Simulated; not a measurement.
The reference is SiS$_{2}$ (space group Ibam, No. 72; a = 6.019 Å, b = 9.396 Å, c = 5.545 Å; made of chains).

One thing is altered: full substitution S → P, then cell and atoms are relaxed.

Levels (PAW): PBEsol (420 eV, no SOC); r2SCAN (500 eV, no spin-orbit coupling); HSE06 (420 eV, scalar-relativistic without spin-orbit coupling).

At the geometry relaxed with PBEsol, these levels gave the following band gaps, in shuffled order: (a) 0.97 eV, (b) 0.62 eV, (c) 0.28 eV.

Task: Match each gap to its level.

Result: (a) HSE06; (b) r2SCAN; (c) PBEsol.

Single points use the geometry relaxed with PBEsol. HSE06 was sampled on its mesh, a few special points and the semilocal edge points, so its gap is an upper bound. Stability against distortions was not tested. As relaxed here, SiP2 is a hypothetical phase, not in the database extracts checked. SiP2 changed shape or symmetry markedly on relaxing and may have left the parent's structure type. No dispersion term is included in the PBEsol runs. A zero or small gap of SiP2 can be the functional's error rather than a property of the material.
